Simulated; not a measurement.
Take CdF2 in the fluorite structure (space group Fm-3m, No. 225) as the base.

```
CdF2
1.0
    0.00000     2.69198     2.69198
    2.69198     0.00000     2.69198
    2.69198     2.69198     0.00000
Cd F
1 2
Direct
  0.00000   0.00000   0.00000
  0.25000   0.25000   0.25000
  0.75000   0.75000   0.75000
```

Cartesian axes are those of the cell as printed.

Level of theory: PBEsol (plane waves to 420 eV, PAW, no spin-orbit coupling).

Base values:

| Quantity | Value |
|---|---|
| Shortest interatomic distance | 2.331 Å |
| Smallest direct gap | 3.43 eV |
| Band gap | 2.94 eV |

The change: tensor shear ε_xy = +1.14 % (engineering shear γ = 0.0228), atoms relaxed at fixed cell.

### Question
How does this affect the shortest interatomic distance, stress, smallest direct gap, energy relative to the base and band gap?

### Answer
The shortest interatomic distance shrinks by 0.014 Å, from 2.331 Å to 2.317 Å; the stress (xx, yy, zz, yz, xz, xy; compression positive) amounts to (0.04, 0.04, 0.04, 0.00, 0.00, -0.46) GPa; the smallest direct gap drops by 0.04 eV, from 3.43 eV to 3.39 eV; the energy increases by 0.4 meV/atom; the band gap hardly moves (2.94 eV against 2.95 eV).

The cells carry an imposed strain or load. No phonon test of stability was made.

The program is a code for electronic structure.
